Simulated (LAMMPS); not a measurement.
An MD run on a melt made from Ni (fcc), 4000 atoms, at 2420 K and 0 GPa, brought to that temperature within a few picoseconds.

Level of theory: classical MD, pair style eam/alloy, file NiAlH_jea.eam.alloy; code LAMMPS.

| Quantity | Result |
|---|---|
| state found | liquid |
| density | 7.3841 ± 0.0006 g/cm³ |
| volume per atom | 13.199 ± 0.001 Å³ |
| enthalpy per atom | -3.5939 ± 0.0004 eV |
| first peak of g(r) | 2.44 Å, height 2.3 |
| coordination number | 12.8 (counted to 3.46 Å) |
| most common Ni-Ni-Ni angle | in the 3° bin centred on 55.5° (mean of all 96°) |
| self-diffusion coefficient of Ni (not corrected for cell size; error set to 5 % at least) | (1.05 ± 0.05) × 10^-4 cm²/s |
| mean frequency of the velocity spectrum | 4.6 THz |
| cost | roughly 6 core-minutes |

Potential: file NiAlH_jea.eam.alloy of the LAMMPS distribution; its header cites Moody and Baskes, Modell Sim Mater Sci Eng, 3, 289-307 (1995).

States go by the mean squared displacement: a species diffuses where it passes 1.5 Å², still rises and gives D over 1e-6 cm²/s; a crystal has left its structure where atoms lie 0.35 Å off their sites on average or a cubic box changes its shape by 3 %.

Uncertainties are statistical and leave out the potential's own error.

| frequency (THz) | spectral density (1/THz) |
|---|---|
| 0.07900 | 0.1194 |
| 0.3960 | 0.1144 |
| 0.7125 | 0.1107 |
| 1.029 | 0.1101 |
| 1.346 | 0.1111 |
| 1.663 | 0.1125 |
| 1.979 | 0.1115 |
| 2.296 | 0.1126 |
| 2.612 | 0.1152 |
| 2.929 | 0.1172 |
| 3.246 | 0.1174 |
| 3.562 | 0.1158 |
| 3.879 | 0.1144 |
| 4.196 | 0.1141 |
| 4.512 | 0.1142 |
| 4.829 | 0.1141 |
| 5.146 | 0.1123 |
| 5.463 | 0.1099 |
| 5.779 | 0.1075 |
| 6.096 | 0.1050 |
| 6.412 | 0.1029 |
| 6.729 | 0.0993 |
| 7.046 | 0.0942 |
| 7.363 | 0.0879 |
| 7.679 | 0.0800 |
| 7.996 | 0.0720 |
| 8.312 | 0.0630 |
| 8.629 | 0.0539 |
| 8.946 | 0.0454 |
| 9.262 | 0.0383 |
| 9.579 | 0.0315 |
| 9.896 | 0.0257 |
| 10.21 | 0.0213 |
| 10.53 | 0.0178 |
| 10.85 | 0.0148 |
| 11.16 | 0.0123 |
| 11.48 | 0.0103 |
| 11.80 | 0.0086 |
| 12.11 | 0.0073 |
| 12.43 | 0.0062 |
| 12.75 | 0.0053 |
| 13.06 | 0.0045 |
| 13.38 | 0.0038 |
| 13.70 | 0.0032 |
| 14.01 | 0.0027 |
| 14.33 | 0.0023 |
| 14.65 | 0.0020 |
| 14.96 | 0.0017 |
| 15.28 | 0.0015 |
| 15.60 | 0.0013 |

```csv
angle (°),"probability per degree, Ni-Ni-Ni"
31.50,0.0000
34.50,0.0002
37.50,0.0010
40.50,0.0032
43.50,0.0064
46.50,0.0095
49.50,0.0115
52.50,0.0127
55.50,0.0128
58.50,0.0120
61.50,0.0110
64.50,0.0097
67.50,0.0087
70.50,0.0080
73.50,0.0074
76.50,0.0073
79.50,0.0074
82.50,0.0075
85.50,0.0078
88.50,0.0081
91.50,0.0086
94.50,0.0090
97.50,0.0094
100.5,0.0100
103.5,0.0097
106.5,0.0098
109.5,0.0097
112.5,0.0093
115.5,0.0090
118.5,0.0085
121.5,0.0082
124.5,0.0076
127.5,0.0072
130.5,0.0069
133.5,0.0065
136.5,0.0062
139.5,0.0059
142.5,0.0056
145.5,0.0052
148.5,0.0048
151.5,0.0045
154.5,0.0041
157.5,0.0037
160.5,0.0031
163.5,0.0027
166.5,0.0022
169.5,0.0018
172.5,0.0013
175.5,0.0008
178.5,0.0002
```
